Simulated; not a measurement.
The reference is Al$_{3}$Ni$_{2}$ (space group P-3m1, No. 164; non-magnetic; a cell from a computed database, its experimental status unchecked).

```cif
data_Al3Ni2
_chemical_formula_sum 'Al3 Ni2'
_space_group_name_H-M_alt 'P 1'
_space_group_IT_number 1
_cell_length_a 4.00344
_cell_length_b 4.00344
_cell_length_c 4.85935
_cell_angle_alpha 90.000
_cell_angle_beta 90.000
_cell_angle_gamma 120.000
loop_
_space_group_symop_operation_xyz
  'x, y, z'
loop_
_atom_site_label
_atom_site_type_symbol
_atom_site_fract_x
_atom_site_fract_y
_atom_site_fract_z
_atom_site_occupancy
Al1 Al 0.00000 0.00000 0.00000 1
Al2 Al 0.33333 0.66667 0.64767 1
Al3 Al 0.66667 0.33333 0.35233 1
Ni1 Ni 0.33333 0.66667 0.14567 1
Ni2 Ni 0.66667 0.33333 0.85433 1
```

Method: plane-wave PAW DFT at the PBEsol level (unnamed code 420 eV), spin-orbit coupling left out.

Before the change:

| Quantity | Result |
|---|---|
| Pressure | 0.0 GPa |

The change: every lattice vector is shortened by 0.13 %; the atoms relax in the strained cell.

Task: How does this affect the pressure?

Result: The pressure (mean of the normal stresses, compression positive) goes from zero to 0.6 GPa.

Task: What happens to the energy relative to the base?

Result: The energy stays essentially unchanged.

Whether these cells are dynamically stable was not tested. Seeded moments were not kept for the base. The final runs are not spin-polarised.
